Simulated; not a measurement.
A structure of wurtzite CdS, (0001) cell, strained to CdSe -3.0% (held in plane at the lattice of CdSe strained by -3 %) off equilibrium:

```
CELL_PARAMETERS angstrom
      4.25132     0.00000     0.00000
     -2.12566     3.68175     0.00000
      0.00000     0.00000     6.78065
ATOMIC_POSITIONS crystal
  Cd 0.33333 0.66667 0.00000
  S  0.33333 0.66667 0.37600
  Cd 0.66667 0.33333 0.50000
  S  0.66667 0.33333 0.87600
```

These are PBE (plane waves to 420 eV, PAW) values and carry that method's errors. Spin–orbit coupling is left out. Its k-point mesh 9×9×5, Fermi–Dirac width 0.01 eV.

Q: What forces act on the atoms (eV/Å, in the order given), and what is the pressure?

A: 
| atom | Fx | Fy | Fz |
|---|---|---|---|
| Cd1 | 0.000 | 0.000 | -0.136 |
| S2 | 0.000 | 0.000 | 0.136 |
| Cd3 | 0.000 | 0.000 | -0.136 |
| S4 | 0.000 | 0.000 | 0.136 |

Pressure: -0.92 GPa.
